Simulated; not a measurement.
System: MoS₂, a slab of four layers with vacuum between its periodic images, not the bulk crystal (P-3m1, No. 164, 12 atoms in the cell; start mp-1027525). Method: r²SCAN (plane waves, PAW).

The input as run:

Input:
```yaml
crystal:
  lattice:
    - [3.1845129675, 0.0, 0.0]
    - [-1.5922564837, 2.7578691285, 0.0]
    - [0.0, 0.0, 34.7198014221]
  atoms:
    - { symbol: Mo, position: [0.6666666667, 0.3333333333, 0.9063528561] }
    - { symbol: Mo, position: [0.3333333333, 0.6666666667, 0.0936471439] }
    - { symbol: Mo, position: [0.6666666667, 0.3333333333, 0.2807115467] }
    - { symbol: Mo, position: [0.3333333333, 0.6666666667, 0.7192884533] }
    - { symbol: S, position: [0.3333333333, 0.6666666667, 0.9510703618] }
    - { symbol: S, position: [0.6666666667, 0.3333333333, 0.0489296382] }
    - { symbol: S, position: [0.3333333333, 0.6666666667, 0.3254079624] }
    - { symbol: S, position: [0.6666666667, 0.3333333333, 0.6745920376] }
    - { symbol: S, position: [0.6666666667, 0.3333333333, 0.7640065658] }
    - { symbol: S, position: [0.3333333333, 0.6666666667, 0.2359934342] }
    - { symbol: S, position: [0.6666666667, 0.3333333333, 0.1383647427] }
    - { symbol: S, position: [0.3333333333, 0.6666666667, 0.8616352573] }
basis:
  ecutwfc: 560
  ecutrho_ratio: 4
  xc_grid: 3
kpoints:
  mp_grid: { grid: [12, 12, 1] }
  band_path:
    path:
      - [0.0, 0.0, 0.0]
      - [0.045455, 0.0, 0.0]
      - [0.090909, 0.0, 0.0]
      - [0.136364, 0.0, 0.0]
      - [0.181818, 0.0, 0.0]
      - [0.227273, 0.0, 0.0]
      - [0.272727, 0.0, 0.0]
      - [0.318182, 0.0, 0.0]
      - [0.363636, 0.0, 0.0]
      - [0.409091, 0.0, 0.0]
      - [0.454545, 0.0, 0.0]
      - [0.5, 0.0, 0.0]
      - [0.472222, 0.055556, 0.0]
      - [0.444444, 0.111111, 0.0]
      - [0.416667, 0.166667, 0.0]
      - [0.388889, 0.222222, 0.0]
      - [0.361111, 0.277778, 0.0]
      - [0.333333, 0.333333, 0.0]
      - [0.307692, 0.307692, 0.0]
      - [0.282051, 0.282051, 0.0]
      - [0.25641, 0.25641, 0.0]
      - [0.230769, 0.230769, 0.0]
      - [0.205128, 0.205128, 0.0]
      - [0.179487, 0.179487, 0.0]
      - [0.153846, 0.153846, 0.0]
      - [0.128205, 0.128205, 0.0]
      - [0.102564, 0.102564, 0.0]
      - [0.076923, 0.076923, 0.0]
      - [0.051282, 0.051282, 0.0]
      - [0.025641, 0.025641, 0.0]
      - [0.0, 0.0, 0.5]
      - [0.045455, 0.0, 0.5]
      - [0.090909, 0.0, 0.5]
      - [0.136364, 0.0, 0.5]
      - [0.181818, 0.0, 0.5]
      - [0.227273, 0.0, 0.5]
      - [0.272727, 0.0, 0.5]
      - [0.318182, 0.0, 0.5]
      - [0.363636, 0.0, 0.5]
      - [0.409091, 0.0, 0.5]
      - [0.454545, 0.0, 0.5]
      - [0.5, 0.0, 0.5]
      - [0.472222, 0.055556, 0.5]
      - [0.444444, 0.111111, 0.5]
      - [0.416667, 0.166667, 0.5]
      - [0.388889, 0.222222, 0.5]
      - [0.361111, 0.277778, 0.5]
      - [0.333333, 0.333333, 0.5]
      - [0.307692, 0.307692, 0.5]
      - [0.282051, 0.282051, 0.5]
      - [0.25641, 0.25641, 0.5]
      - [0.230769, 0.230769, 0.5]
      - [0.205128, 0.205128, 0.5]
      - [0.179487, 0.179487, 0.5]
      - [0.153846, 0.153846, 0.5]
      - [0.128205, 0.128205, 0.5]
      - [0.102564, 0.102564, 0.5]
      - [0.076923, 0.076923, 0.5]
      - [0.051282, 0.051282, 0.5]
      - [0.025641, 0.025641, 0.5]
    npoints: 1
hamiltonian:
  xc: r2scan
  dispersion: none
  pseudopotentials: { kind: paw }
scf:
  occupations: { method: fermi_dirac, width: 0.01 }
  convergence: { dr2_threshold: 0.0000000012 }
output:
  forces: true
  stress: true
  eigenvalues: true
  write_bands: true
```

Output (set-up and result lines):

```
Crystal: 12 atoms, lattice volume = 304.926 Å³
Basis set: ecut = 560 eV, 9205 PW (Γ), exchange–correlation on 75×75×810 points (27 copies of the dense FFT grid, shifted against one another)
Bands: 64, of which v1, the nominal top of the filled ones, is band 52 counted from 1 (51 counted from 0)
Symmetry: 12 space group operations
Space group: P-3m1 (ITA 164), of the structure as read, at distance tolerance 6.7e-5 Å
k-points: 19 of 144
Functional: x = r2scan, c = r2scan; τ floored in thin density (d = 2e-4 eV/Å³)
SCF iter   1: F=—  HF=-27128.439888 eV  |F-HF|=—  |Δ(HF+E_count)|=         —  Δρ=8.40e-3  dr2=2.75e-1  dr2_τ=1.98e-1
SCF iter   2: F=—  HF=-27128.600801 eV  |F-HF|=—  |Δ(HF+E_count)|=   1.61e-1  Δρ=4.40e-3  dr2=3.00e-2  dr2_τ=1.06e-2
  ...
SCF iter  11: F=—  HF=-27128.615044 eV  |F-HF|=—  |Δ(HF+E_count)|=   3.67e-9  Δρ=2.98e-7  dr2=1.89e-9  dr2_τ=3.67e-11
SCF iter  12: F=-27128.615044 eV  HF=-27128.615044 eV  |F-HF|=3.64e-11  |Δ(HF+E_count)|=  1.75e-10  Δρ=1.16e-7  dr2=1.81e-10  dr2_τ=5.23e-12
SCF 1 converged in 12 iterations: F = -27128.615044 eV  dr2 = 1.81e-10
SCF converged after 12 iterations
Free energy (F): -27128.615044 eV
Internal energy: -27128.615044 eV  (E = F + TS)
E sigma→0 (E₀):  -27128.615044 eV
Fermi energy:    6.368192 eV
--- Forces (eV/Å), atoms counted from 1 ---
  atom   1  Mo     0.00000000     0.00000000     0.00019733
  atom   2  Mo     0.00000000    -0.00000000    -0.00019733
  atom   3  Mo    -0.00000000     0.00000000    -0.00017882
  atom   4  Mo     0.00000000    -0.00000000     0.00017882
  atom   5  S     -0.00000000    -0.00000000     0.00196512
  atom   6  S      0.00000000     0.00000000    -0.00196512
  atom   7  S     -0.00000000    -0.00000000     0.00304767
  atom   8  S      0.00000000     0.00000000    -0.00304767
  atom   9  S      0.00000000     0.00000000     0.00278900
  atom  10  S     -0.00000000    -0.00000000    -0.00278900
  atom  11  S      0.00000000     0.00000000     0.00099138
  atom  12  S     -0.00000000    -0.00000000    -0.00099138
--- Stress (GPa, compression-positive) ---
       -0.019418       0.000000       0.000000
        0.000000      -0.019418       0.000000
        0.000000       0.000000       0.010838
  P = ⅓ Tr σ = -0.0093 GPa (-0.093 kbar)
```

The PAW data were made under PBE.

Note: the stress is taken over the whole cell, vacuum included, so it isn't that of bulk MoS₂. The level has no dispersion term, though the layers are held together by weak binding.

A start named mp-… is a Materials Project structure, which need not be a measured phase.
